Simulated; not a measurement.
Run on ZrSeS (P3m1, 3 atoms in the cell): zone-centre phonon calculation.

Method of the run: LDA (PW92), default PAW files made with PBE (plane waves).

```yaml
crystal:
  lattice:
    - [3.76127, 0.00000, 0.00000]
    - [-1.88064, 3.25736, 0.00000]
    - [0.00000, 0.00000, 6.25352]
  atoms:
    - { symbol: Zr, position: [0.00000, 0.00000, 0.01251] }
    - { symbol: Se, position: [0.66667, 0.33333, 0.75338] }
    - { symbol: S, position: [0.33333, 0.66667, 0.23411] }
```

Reference input (self-consistent single point, DFT, LDA (PW92), plane waves, default PAW files made with PBE): basis.ecutwfc = 420 eV; kpoints.mp_grid.grid = 8 8 4; hamiltonian.xc = lda; hamiltonian.pseudopotentials = {kind: paw} (the program's default PAW files); scf.occupations.method = fermi_dirac; scf.occupations.width = 0.02 eV. This run's input differs from it in these lines:

Input:
```diff
@@ -12,3 +12,3 @@
 kpoints:
-  mp_grid: { grid: [8, 8, 4] }
+  mp_grid: { grid: [6, 6, 4] }
 hamiltonian:
@@ -17,7 +17,7 @@
 scf:
-  occupations: { method: fermi_dirac, width: 0.02 eV }
-output:
-  forces: true
-  eigenvalues: true
-  stress: true
+  occupations: { method: fixed }
+phonons:
+  method: dfpt
+  dielectric: true
+  rigid_motions: translations
```

Log, with long lists cut:

```
SCF iter   1: F=—  HF=-10334.535195 eV  |F-HF|=—  |Δ(HF+E_count)|=         —  Δρ=5.69e-3  dr2=3.17e-2  ethr=1.77e-3  ⟨swp⟩=4.1  Hψ=4063  notcnv=0  defer=45
all-band conjugate gradients solve this SCF's bands
preconditioner: auto → Resta (q_TF=auto, 2.383 Å⁻¹)
SCF iter   2: F=—  HF=-10334.529167 eV  |F-HF|=—  |Δ(HF+E_count)|=   6.03e-3  Δρ=2.72e-3  dr2=3.34e-3  ethr=9.34e-5  ⟨swp⟩=2.0  Hψ=1457  notcnv=0  defer=94
   [... lines left out ...]
SCF iter   7: F=—  HF=-10334.528559 eV  |F-HF|=—  |Δ(HF+E_count)|=   6.12e-8  Δρ=7.53e-6  dr2=7.79e-8  ethr=2.52e-9  ⟨swp⟩=2.0  Hψ=1733  notcnv=0
SCF iter   8: F=—  HF=-10334.528559 eV  |F-HF|=—  |Δ(HF+E_count)|=   3.31e-8  Δρ=1.89e-6  dr2=4.31e-9  ethr=2.29e-10  ⟨swp⟩=3.0  Hψ=1764  notcnv=0
SCF iter   9: F=—  HF=-10334.528559 eV  |F-HF|=—  |Δ(HF+E_count)|=   2.04e-9  Δρ=4.46e-7  dr2=2.77e-10  ethr=1.27e-11  ⟨swp⟩=2.3  Hψ=1268  notcnv=0
SCF iter  10: F=-10334.528559 eV  HF=-10334.528559 eV  |F-HF|=1.82e-12  |Δ(HF+E_count)|=  1.26e-10  Δρ=1.18e-7  dr2=1.28e-11  ethr=1.00e-12  ⟨swp⟩=6.3  Hψ=4826  notcnv=0
SCF 1 converged in 10 iterations: F = -10334.528559 eV  dr2 = 1.28e-11
DFPT response loops at Γ: preconditioner auto → Resta (q_TF=auto, 2.383 Å⁻¹)  ε∞=10.1 (no band partly filled) …
── the response to a field inside a basis, on 14×14×8 k-points: an SCF that follows is theirs, and a resumed run solves both again ──
Crystal: 3 atoms, lattice volume = 76.617 Å³
Bands: 18, of which v1, the nominal top of the filled ones, is band 17 counted from 1 (16 counted from 0)
k-points: 420
Initial density: handed on by an earlier stage of this run
Initial wavefunctions: pseudopotential atomic-orbital guess (no wavefunctions were taken with the density)
Eigensolver: Dense (420 Hₖ)
   [... lines left out ...]
WARN: field response: ε∞ stands inside a basis, on 14×14×8 points …
Free energy (F): -10334.528559 eV
Fermi energy:    7.023343 eV
   [... lines left out ...]
        200.45      1             7.1317
        212.75      1             0.1542
        274.47      1            24.6737
        285.90      1             1.2824
  optical modes at Γ + LO–TO along q̂ = [0.0000, 0.0000, 1.0000]:
      ω (cm⁻¹)  modes    IR ((D/Å)²/amu)
         80.63      2            40.6671
        200.45      2            14.2633
        214.29      1             0.1105
        297.15      1             1.3262
```

The run's two SCF loops took 15 iterations in all.

Summary of the result:
* **Free energy E − TS (on the zero of these files)**: -10334.5286 eV
* **Top of the valence band (on the code's own zero)**: 7.02 eV
* **Gap on the k-point mesh**: 0.59 eV
* **Zone-centre frequencies (cm⁻¹; negative means imaginary)**: 0, 0, 0, 81, 81, 200, 200, 213, 286
* **ε∞, from the field response on 14×14×8 k-points (xx, yy, zz)**: 13.9, 13.9, 5.54
* **Born charges, from the same field response (mean of the diagonal, e)**: Zr 5.41, Se -2.57, S -2.84

The starting cell comes from a database of computed structures (which also holds hypothetical and non-ambient phases and stackings), without a prior relaxation at this level: forces of up to 0.43 eV/Å remain on the atoms in the reference run, so the frequencies are not those of the relaxed structure. Its lattice was rescaled by up to half a per cent. The frequencies listed for the zone centre hold no LO-TO term.

Cost on one core of a shared machine: roughly 5 min.
